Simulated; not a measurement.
**LiBr, point defects**

Base system: a 16-atom supercell of LiBr in the rock salt structure (space group Fm-3m, No. 225; a = 5.511 Å) at its relaxed geometry.

One neutral defect a cell, atoms relaxed at fixed cell.

Level of theory: plane-wave PAW DFT at the PBE level (unnamed code 420 eV), scalar-relativistic without spin-orbit coupling.

```csv
case,pressure,largest displacement of a host atom from its site in the perfect cell
perfect supercell,0.0 GPa,–
Br interstitial (started 2.15 Å from the nearest host atom),6.5 GPa,?
Br on a Li site (antisite),?,0.35 Å
Li vacancy,?,?
```

What belongs in the blanks?


- Br interstitial (started 2.15 Å from the nearest host atom), largest displacement of a host atom from its site in the perfect cell: 1.36 Å
- Br on a Li site (antisite), pressure: 3.2 GPa
- Li vacancy, pressure: -0.3 GPa
- Li vacancy, largest displacement of a host atom from its site in the perfect cell: 0.04 Å

LiBr itself is non-magnetic; the defect cells were run spin-polarised from small starting moments. The cell is small, so the values are those of an ordered compound at a high defect concentration; dilute-limit values will differ. A case with no gap was solved on a k-mesh chosen for an insulator, which is coarse for it. The starting moments were not kept for the Br interstitial, whose cell has an odd number of electrons, so a state with a net spin may lie lower and relax differently.
